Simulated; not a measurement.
```
CELL_PARAMETERS angstrom
      0.00000     4.25737     4.25737
      4.25737     0.00000     4.25737
      4.25737     4.25737     0.00000
ATOMIC_POSITIONS crystal
  Ti 0.01097 0.98903 0.98903
  Ti 0.01097 0.98903 0.51097
  Ti 0.01097 0.51097 0.98903
  Ti 0.00000 0.50000 0.50000
  Ti 0.50000 0.00000 0.00000
  Ti 0.48903 0.98903 0.51097
  Ti 0.48903 0.51097 0.98903
  Ti 0.48903 0.51097 0.51097
  N  0.25000 0.25000 0.25000
  N  0.25000 0.25000 0.75000
  N  0.25000 0.75000 0.25000
  N  0.25000 0.75000 0.75000
  O  0.75000 0.25000 0.25000
  N  0.75000 0.25000 0.75000
  N  0.75000 0.75000 0.25000
  N  0.75000 0.75000 0.75000
```

Level of theory: PBE (plane waves to 420 eV, PAW). Scalar-relativistic, without spin–orbit coupling; the runs are not spin-polarised. Its k-point mesh 5×5×5, Fermi–Dirac width 0.05 eV.

The cell above is the relaxed one. Work out from its lattice and positions the composition and order of the alloy, the volume per atom and the bond lengths.

A 16-atom cell of Ti(N,O) started in the rock salt structure, site fractions N 0.875, O 0.125, short-range order -0.14 among the nearest mixed sites of the first mixed sublattice (0 is random, a negative value favours unlike neighbours), space group Fm-3m at the end, an ordered arrangement that its symmetry holds.
The volume per atom comes out as 9.65 Å³ and the N–Ti bonds (within 1.22 times the sum of covalent radii) is 2.117 Å on average, from 2.035 to 2.131 (42). The O–Ti bonds (within 1.22 times the sum of covalent radii) is 2.222 Å on average, from 2.222 to 2.222 (6).
